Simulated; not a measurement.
Start of a relaxation of a one-dimensional Tl body, 1 atoms a period:

```yaml
crystal:
  lattice:
    - [11.00000, 0.00000, 0.00000]
    - [0.00000, 11.00000, 0.00000]
    - [0.00000, 0.00000, 3.11400]
  atoms:
    - { symbol: Tl, position: [0.50000, 0.50000, 0.00000] }
```

Computed with PBE (plane waves to 420 eV, PAW). Mesh 1×1×98. No spin polarisation. Isolated but for its images some 11 Å away. A hypothetical model. Values not marked SOC lack spin–orbit coupling. Fermi–Dirac width 0.02 eV. Atoms and the period are free.

**Question.** What does it relax into, and how much energy is released?

**Answer.** The free energy falls by 0.002 eV a period.

```yaml
crystal:
  lattice:
    - [11.00000, 0.00000, 0.00000]
    - [0.00000, 11.00000, 0.00000]
    - [0.00000, 0.00000, 3.04807]
  atoms:
    - { symbol: Tl, position: [0.50000, 0.50000, 0.00000] }
```
